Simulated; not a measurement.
Start of a relaxation of Pb(Se,Te) alloy cell Pb8Se3Te5 (rock salt start), prepared with a machine-learned potential:

```yaml
crystal:
  lattice:
    - [-6.44004, 6.44004, 6.44036]
    - [6.44010, -6.44010, 6.44049]
    - [6.44050, 6.44057, -6.44043]
  atoms:
    - { symbol: Pb, position: [0.00003, 0.23629, 0.73636] }
    - { symbol: Pb, position: [0.00015, 0.51115, 0.48887] }
    - { symbol: Pb, position: [0.00003, 0.75221, 0.27258] }
    - { symbol: Pb, position: [0.25040, 0.98922, 0.73942] }
    - { symbol: Pb, position: [0.00008, 0.00008, 0.00017] }
    - { symbol: Pb, position: [0.24984, 0.24984, 0.49968] }
    - { symbol: Pb, position: [0.27256, 0.52038, 0.27258] }
    - { symbol: Pb, position: [0.48903, 0.75021, 0.73942] }
    - { symbol: Pb, position: [0.27379, 0.76299, 0.01077] }
    - { symbol: Pb, position: [0.48872, 0.97772, 0.48887] }
    - { symbol: Pb, position: [0.51076, 0.26100, 0.25026] }
    - { symbol: Pb, position: [0.73633, 0.50007, 0.73636] }
    - { symbol: Pb, position: [0.51112, 0.51112, 0.02224] }
    - { symbol: Pb, position: [0.73966, 0.73966, 0.47932] }
    - { symbol: Pb, position: [0.73950, 0.98926, 0.25026] }
    - { symbol: Pb, position: [0.73698, 0.24778, 0.01077] }
    - { symbol: Se, position: [0.50248, 0.75005, 0.25234] }
    - { symbol: Se, position: [0.49999, 0.99999, 0.99997] }
    - { symbol: Te, position: [0.49735, 0.24724, 0.74996] }
    - { symbol: Se, position: [0.74986, 0.50229, 0.25234] }
    - { symbol: Se, position: [0.50050, 0.50247, 0.49793] }
    - { symbol: Te, position: [0.74748, 0.74991, 0.00287] }
    - { symbol: Te, position: [0.74465, 0.99474, 0.74453] }
    - { symbol: Te, position: [0.00024, 0.25287, 0.25287] }
    - { symbol: Te, position: [0.74747, 0.24747, 0.49493] }
    - { symbol: Te, position: [0.00292, 0.50292, 0.00585] }
    - { symbol: Te, position: [0.99988, 0.74979, 0.74453] }
    - { symbol: Te, position: [0.25263, 0.00000, 0.25287] }
    - { symbol: Se, position: [0.99744, 0.99546, 0.49793] }
    - { symbol: Te, position: [0.25539, 0.25296, 0.00287] }
    - { symbol: Te, position: [0.25261, 0.50272, 0.74996] }
    - { symbol: Se, position: [0.25014, 0.75014, 0.50029] }
```

Method: PBE (plane waves to 420 eV, PAW). No spin–orbit coupling. Its k-point mesh 3×3×3, Fermi–Dirac width 0.01 eV.

Held fixed: nothing of the cell; free forces relaxed under 0.03 eV/Å.

**Question.** What does it relax into, and how much energy is released?

**Answer.** The energy falls by 0.247 eV, and the end has space group C2, which the start had and the run cannot lower.

```yaml
crystal:
  lattice:
    - [-6.44673, 6.44673, 6.44528]
    - [6.44690, -6.44690, 6.44563]
    - [6.44435, 6.44452, -6.44546]
  atoms:
    - { symbol: Pb, position: [0.99993, 0.24126, 0.74108] }
    - { symbol: Pb, position: [0.00018, 0.50660, 0.49382] }
    - { symbol: Pb, position: [0.99976, 0.74941, 0.26071] }
    - { symbol: Pb, position: [0.25034, 0.99343, 0.74382] }
    - { symbol: Pb, position: [0.00012, 0.00012, 0.00023] }
    - { symbol: Pb, position: [0.25010, 0.25010, 0.50019] }
    - { symbol: Pb, position: [0.26096, 0.51131, 0.26071] }
    - { symbol: Pb, position: [0.49348, 0.75039, 0.74382] }
    - { symbol: Pb, position: [0.26402, 0.75697, 0.00723] }
    - { symbol: Pb, position: [0.49364, 0.98722, 0.49382] }
    - { symbol: Pb, position: [0.50628, 0.25672, 0.25029] }
    - { symbol: Pb, position: [0.74115, 0.49982, 0.74108] }
    - { symbol: Pb, position: [0.50662, 0.50662, 0.01325] }
    - { symbol: Pb, position: [0.74494, 0.74494, 0.48987] }
    - { symbol: Pb, position: [0.74401, 0.99357, 0.25029] }
    - { symbol: Pb, position: [0.74321, 0.25026, 0.00723] }
    - { symbol: Se, position: [0.50154, 0.75039, 0.25119] }
    - { symbol: Se, position: [0.49991, 0.99991, 0.99981] }
    - { symbol: Te, position: [0.49985, 0.24970, 0.75019] }
    - { symbol: Se, position: [0.74966, 0.50080, 0.25119] }
    - { symbol: Se, position: [0.50014, 0.50106, 0.49882] }
    - { symbol: Te, position: [0.74960, 0.74997, 0.00019] }
    - { symbol: Te, position: [0.74957, 0.99991, 0.74984] }
    - { symbol: Te, position: [0.00019, 0.25024, 0.25067] }
    - { symbol: Te, position: [0.74978, 0.24978, 0.49957] }
    - { symbol: Te, position: [0.00030, 0.50030, 0.00060] }
    - { symbol: Te, position: [0.00027, 0.74993, 0.74984] }
    - { symbol: Te, position: [0.25047, 0.00043, 0.25067] }
    - { symbol: Se, position: [0.99868, 0.99776, 0.49882] }
    - { symbol: Te, position: [0.25060, 0.25022, 0.00019] }
    - { symbol: Te, position: [0.25035, 0.50050, 0.75019] }
    - { symbol: Se, position: [0.25038, 0.75038, 0.50076] }
```
